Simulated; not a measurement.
The starting structures come from a database of crystals and need not be the phases stable at ambient conditions.

 Where the default PAW files enter, the runs use the earlier of the program's two default sets.

```xyz
12
Lattice="7.4029 0.0000 0.0000 -3.7015 6.4111 0.0000 0.0000 0.0000 3.8064" Properties=species:S:1:pos:R:3 pbc="T T T"
W      3.7015     0.0000     0.0000
W      1.8507     3.2056     0.0000
W     -1.8507     3.2056     0.0000
O      1.3226     5.0377     0.0000
O      2.3789     1.3735     0.0000
O      3.7015     3.6642     0.0000
O      0.0000     2.7469     0.0000
O     -1.3226     5.0377     0.0000
O      5.0240     1.3735     0.0000
O      1.8507     3.2056     1.9032
O     -1.8507     3.2056     1.9032
O      3.7015     0.0000     1.9032
```

Space group of this cell: P6/mmm. The cell is taken as given; by PBEsol its mean pressure is -1.4 GPa.

Computed with PBEsol (plane waves, PAW).

The current runs along the normal of the first two printed vectors; no spin-orbit coupling. Scaled by the factor s: all lengths (ions clamped). Meshes 6×6×8 and 6×6 across the current in all rows.

```json
[
 {"s": "0.98", "mean pressure (GPa)": "13.8", "band gap (eV)": "?"},
 {"s": "1.00", "mean pressure (GPa)": "-1.4", "band gap (eV)": "0.62"},
 {"s": "1.02", "mean pressure (GPa)": "-12.7", "band gap (eV)": "0.53"}
]
```

### Question
Take the slope of the band gap against ln s from the two given rows, extrapolate to s = 0.98, and say what the run there gives.

### Answer
Slope = (0.53 − 0.62) / ln 1.02 = -4.54 eV. The line gives 0.62 + (-4.54) × ln 0.98 = 0.71 eV. The run gives 0.70 eV, which is on the line within the rounding of the given gaps.
